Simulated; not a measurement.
AlN: x(Ga) = 0.667, 12 atoms, Cm (arrangement B)

The reference is AlN in the wurtzite structure (space group P6_3mc, No. 186; a = 3.1067 Å, c = 4.9785 Å).

The other end (x = 1) is GaN in the wurtzite structure (space group P6_3mc, No. 186): 11.37 Å³/atom, gap 2.35 eV.

The change: Ga replaces 66.7 % of the Al, ordered in a cell of 12 atoms (starting symmetry Cm) and fully relaxed.

Method: r2SCAN, PAW, 500 eV (scalar-relativistic without spin-orbit coupling). Γ-centred 11×11×5 mesh, Fermi–Dirac width 0.05 eV, for the changed cell.

The density goes up by 1.95 g/cm³, from 3.27 g/cm³ to 5.22 g/cm³ and the band gap decreases by 1.82 eV, from 4.88 eV to 3.06 eV. The gap character (in this cell's own zone, which can be folded) stays direct at Γ and the valence-band top at Γ (three highest levels, from the VBM) changes from 0.00, -0.22, -0.22 eV to 0.00, -0.03, -0.12 eV. The mixing energy comes out as +5 meV/atom and the bowing parameter b of this ordering, from Eg = [1−x] Eg[0] + x Eg[1] − b x [1−x], comes out as 0.6 eV. The mean first-shell distances is Al–N 1.901 Å (end compound: three bonds of 1.888 Å and one of 1.900 Å), Ga–N 1.944 Å (end compound: three bonds of 1.946 Å and one of 1.953 Å).

Final structure:

```yaml
crystal:
  lattice:
    - [5.80479, -1.57871, 0.00000]
    - [5.80479, 1.57871, 0.00000]
    - [-1.94724, 0.00000, 7.23385]
  atoms:
    - { symbol: Ga, position: [0.44456, 0.44456, 0.88628] }
    - { symbol: Ga, position: [0.11113, 0.11113, 0.22522] }
    - { symbol: Al, position: [0.77599, 0.77599, 0.55646] }
    - { symbol: Ga, position: [0.72188, 0.72188, 0.94244] }
    - { symbol: Ga, position: [0.38831, 0.38831, 0.28170] }
    - { symbol: Al, position: [0.05511, 0.05511, 0.61104] }
    - { symbol: N, position: [0.23654, 0.23654, 0.09672] }
    - { symbol: N, position: [0.90314, 0.90314, 0.43836] }
    - { symbol: N, position: [0.56998, 0.56998, 0.75513] }
    - { symbol: N, position: [0.84685, 0.84685, 0.81290] }
    - { symbol: N, position: [0.51372, 0.51372, 0.15211] }
    - { symbol: N, position: [0.18238, 0.18238, 0.49204] }
```

Each cell is one ordered arrangement of few atoms, which overstates ordering effects compared with a random alloy. Stability against distortions was not tested. k-point labels follow each cell's own Brillouin zone.
